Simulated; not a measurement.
# Ir: response to strain and stress

Start from Ir in the fcc (Cu type) structure (space group Fm-3m, No. 225; a = 3.871 Å). Axes: x, y, z lie along the cube axes.

Atoms relax in every strained cell; under biaxial strain the out-of-plane vector relaxes, under stress the whole cell.

The values are results of PBE, no SOC, not measurements.

Notes on the quantities. energy relative to the base: free energy F.

| change | pressure | space group | shortest interatomic distance | energy relative to the base |
|---|---|---|---|---|
| base | 0.0 GPa | Fm-3m (No. 225) | 2.737 Å | 0 meV/atom |
| biaxial strain −1.51 %, plane normal [001] | 7.0 GPa | I4/mmm (No. 139) | 2.696 Å | +14 meV/atom |
| biaxial strain −1.43 %, plane normal [001] | (withheld) | (withheld) | (withheld) | (withheld) |
| isotropic strain +0.55 % | -5.5 GPa | Fm-3m (No. 225) | 2.752 Å | +4.2 meV/atom |
| uniaxial strain ε_xx = +0.33 % | -1.1 GPa | I4/mmm (No. 139) | 2.737 Å | +0.3 meV/atom |
| tensor shear ε_yz = −0.94 % | 0.2 GPa | Immm (No. 71) | 2.711 Å | +4.0 meV/atom |

### Question
Complete the table.

### Answer

- biaxial strain −1.43 %, plane normal [001], pressure: 6.6 GPa
- biaxial strain −1.43 %, plane normal [001], space group: I4/mmm (No. 139)
- biaxial strain −1.43 %, plane normal [001], shortest interatomic distance: 2.698 Å
- biaxial strain −1.43 %, plane normal [001], energy relative to the base: +12 meV/atom

All rows use a Γ-centred 21×21×21 k-mesh for the one-atom cell, with Fermi–Dirac smearing of 0.05 eV. Relaxations keep the symmetry of their start, so a distortion to a lower symmetry or another phase is not found.
